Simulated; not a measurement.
The parent structure is ZrO2 (space group P4_2/nmc, No. 137; a = 3.584 Å, c = 5.177 Å).

Modification: cell and atoms relaxed at a pressure of 22.5 GPa.

Levels (PAW): PBEsol (420 eV, scalar-relativistic without spin-orbit coupling); r2SCAN (500 eV, no spin-orbit coupling).

The geometry is relaxed with PBEsol.

```
Quantity                             Result
--------------------------  ---------------
PBEsol pressure                   22.49 GPa
PBEsol band gap                     3.85 eV
PBEsol gap character        indirect, M → Γ
PBEsol smallest direct gap          3.99 eV
```

### Question
Predict the pressure, band gap, gap character and smallest direct gap from r2SCAN.

### Answer
The pressure increases by 5.39 GPa to 27.88 GPa; the band gap increases by 0.63 eV (3.85 eV → 4.48 eV); the gap character stays indirect, M → Γ; the smallest direct gap grows by 0.615 eV to 4.60 eV.

Single points use the geometry relaxed with PBEsol. Their cutoffs differ, which shifts pressures a little. Load acts through the strain it causes; cell and atoms are relaxed under it. No phonon test of stability was made. No other phases were tried under pressure. This is not the structure that ZrO2 has at room temperature and ambient pressure.
